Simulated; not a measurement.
This concerns the energy of the reaction as written. Reaction: 2 Se (P3₁21) + W (bcc) → cell A. Negative: the products are lower in energy.

Cell A: a layer of WSe2 (P6₃/mmc), 3 atoms, hexagonal cell of 3.28 Å (9.3 Å²), symmetry P-6m2, 3.4 Å thick under 16 Å of vacuum, in-plane vectors held at the crystal's; planes from bottom to top: Se | W | Se; all atoms within 0.5 Å of the crystal's sites, so no reconstruction; spin state with PBE: run without spin, k-point mesh 10×10×1.
```yaml
crystal:
  lattice:
    - [3.27903, 0.00000, 0.00000]
    - [-1.63952, 2.83973, 0.00000]
    - [0.00000, 0.00000, 19.14685]
  atoms:
    - { symbol: W, position: [0.00000, 0.00000, 0.50000] }
    - { symbol: Se, position: [0.66667, 0.33333, 0.58811] }
    - { symbol: Se, position: [0.66667, 0.33333, 0.41189] }
```

Reference: Se (P3₁21), 3 atoms in the cell, k-point mesh 12×12×8 on the run's own vectors. Conventional cell: a = 4.0658 Å, b = 4.0658 Å, c = 5.1310 Å, α = 90.00°, β = 90.00°, γ = 120.00°.

Reference: W (bcc, Im-3m), 1 atom in the cell; spin state with PBE: run without spin, k-point mesh 26×26×26 on the run's own vectors. Conventional cell: a = 3.1593 Å, b = 3.1593 Å, c = 3.1593 Å, α = 90.00°, β = 90.00°, γ = 90.00°.

Computed with an electronic-structure code (plane waves, PAW), the program's default PAW set, cutoff 420 eV, 500 eV for r2SCAN. The structures are at rest with PBE+D3(BJ), within the held lattices; other levels are single points on them. HSE06 runs on coarser k-point meshes, mended by the PBE difference between the two meshes. Some cells are metallic or hold partly filled levels, where a hybrid on a coarse mesh is less sure. Neutral cells; Fermi-Dirac smearing of at most 0.10 eV in the solids, energies taken to zero width. The lattices are those relaxed with PBE+D3(BJ), so at other levels the solids can be strained, which adds to the spread. A dispersion term (D3(BJ), or D4 for r2SCAN) was computed beside these levels and is taken off wherever the name lacks it. Static lattices, no vibrational contributions. Spin-orbit coupling is left out. The d electrons get no Hubbard U.

### Question
Give the value at the level PBE.

### Answer
-1.73 eV, for 2 Se (P3₁21) + W (bcc) → cell A.

### Question
What do the other levels give, and how wide is the spread?

### Answer
```csv
Level,value (eV),less PBE
PBE+D3(BJ),-1.34,0.39
r2SCAN,-1.86,-0.13
r2SCAN+D4,-1.70,0.03
HSE06,-2.03,-0.30
```

The levels span 0.69 eV, from HSE06 (-2.03) to PBE+D3(BJ) (-1.34).

The program is a quantum-chemistry and plane-wave code.
